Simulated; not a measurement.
We consider Nb2O5 (C2/c, No. 15, 14 atoms in the cell; start mp-604), described by r²SCAN (PAW).

Numerical settings: plane-wave cutoff 500 eV, 10×10×8 k mesh (along the axes of the cell as run), Fermi–Dirac smearing 0.05 eV, no spin polarisation, scalar-relativistic PAW data made under PBE.

Cell (relaxed at this level):

```cif
data_Nb4O10
_chemical_formula_sum 'Nb4 O10'
_space_group_name_H-M_alt 'P 1'
_space_group_IT_number 1
_cell_length_a 6.84921
_cell_length_b 6.84921
_cell_length_c 5.57837
_cell_angle_alpha 103.575
_cell_angle_beta 103.575
_cell_angle_gamma 41.856
loop_
_space_group_symop_operation_xyz
  'x, y, z'
loop_
_atom_site_label
_atom_site_type_symbol
_atom_site_fract_x
_atom_site_fract_y
_atom_site_fract_z
_atom_site_occupancy
Nb1 Nb 0.61747 0.10195 0.74899 1
Nb2 Nb 0.38253 0.89805 0.25101 1
Nb3 Nb 0.89805 0.38253 0.75101 1
Nb4 Nb 0.10195 0.61747 0.24899 1
O1 O 0.27545 0.13547 0.62800 1
O2 O 0.72455 0.86453 0.37200 1
O3 O 0.86453 0.72455 0.87200 1
O4 O 0.13547 0.27545 0.12800 1
O5 O 0.10576 0.89424 0.25000 1
O6 O 0.89424 0.10576 0.75000 1
O7 O 0.66459 0.55519 0.47334 1
O8 O 0.33541 0.44481 0.52666 1
O9 O 0.44481 0.33541 0.02666 1
O10 O 0.55519 0.66459 0.97334 1
```

**Question.** What does this level give for the band gap?

**Answer.** 
band gap: 3.06 eV (on the SCF k mesh)

Note: the relaxation could not lower the start's symmetry, so the cell can be a saddle point above a distorted one.

Spin–orbit coupling is not included.

Static lattice: no zero-point or thermal effects.

A start named mp-… is a Materials Project structure, which need not be a measured phase.

The program is a first-principles code.
